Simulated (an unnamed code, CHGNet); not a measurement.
For AlB2-type YSi₂, the machine-learned potential CHGNet-r²SCAN (trained on r²SCAN data) gives:

| Item | Result |
|---|---|
| lattice parameter a | 4.016 Å |
| lattice parameter c | 4.090 Å |

Problem. What does r²SCAN+rVV10 (PAW; the unnamed code) give for the same quantities?

Solution. 
- lattice constant a: 4.061 Å (rises by 1.1 %)
- lattice parameter c: 3.982 Å (shrinks by 2.6 %)

Changes are worked out from the printed values.

Unless a cell is named, each level is at its own relaxed cell (CHGNet-r²SCAN 19.04, r²SCAN+rVV10 18.95 Å³/atom).

The crystal itself was run without spin with r²SCAN+rVV10; a magnetic state was not tried in these runs.

Caveats: the relaxation could not lower the start's symmetry, so the cell can be a saddle point above a distorted one (CHGNet-r²SCAN, r²SCAN+rVV10). The unnamed code's density-functional and Hartree–Fock values are scalar-relativistic unless marked +SOC, with PAW data made under PBE.
